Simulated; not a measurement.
We consider tetragonal perovskite PbTiO3, described by PBE+SOC (plane waves, PAW).

Run with plane-wave cutoff 520 eV, 10×10×8 k mesh (along the axes of the cell as run), Fermi–Dirac smearing 0.01 eV, PAW data made under PBE.

Shape and atoms are relaxed at each volume.

Pressure at four volumes; x = ln(V/14.142 Å³). One pressure is withheld.

```json
[
 {"V (Å³/atom)": "13.576", "x": "-0.0408", "P (GPa)": "?"},
 {"V (Å³/atom)": "13.859", "x": "-0.0202", "P (GPa)": "0.92"},
 {"V (Å³/atom)": "14.142", "x": "0.0000", "P (GPa)": "-0.01"},
 {"V (Å³/atom)": "14.707", "x": "0.0392", "P (GPa)": "-1.66"}
]
```

Pass a parabola P(x) through the three rows shown, estimate the bulk modulus and its pressure derivative near zero pressure, and predict the withheld pressure.

Slopes between the rows: (-0.01 − (0.92))/(0.0000 − (-0.0202)) = -46.04 and (-1.66 − (-0.01))/(0.0392 − (0.0000)) = -42.09 GPa. Their difference over the span 0.0594 is c = 3.95/0.0594 = 66.5 GPa, so P(x) = 0.92 + (-46.04)(x − (-0.0202)) + 66.5 (x − (-0.0202))(x − (0.0000)). At the middle row B = −dP/dx = −[-46.04 + 66.5 × 0.0202] = 44.7 GPa, and B′ = dB/dP = 2c/B = 3.0. At x = -0.0408 the parabola gives 1.92 GPa; the run gives 1.83 GPa. The Birch–Murnaghan fit to the energies at all volumes has B0 = 44.1 GPa and B′ = 1.5.

Note: the cell is over a tenth larger than the published one: the level's own overestimate first of all, though another phase or state, or a fault of the published cell, is possible; the bulk modulus comes from volumes at which shape and atoms were relaxed.
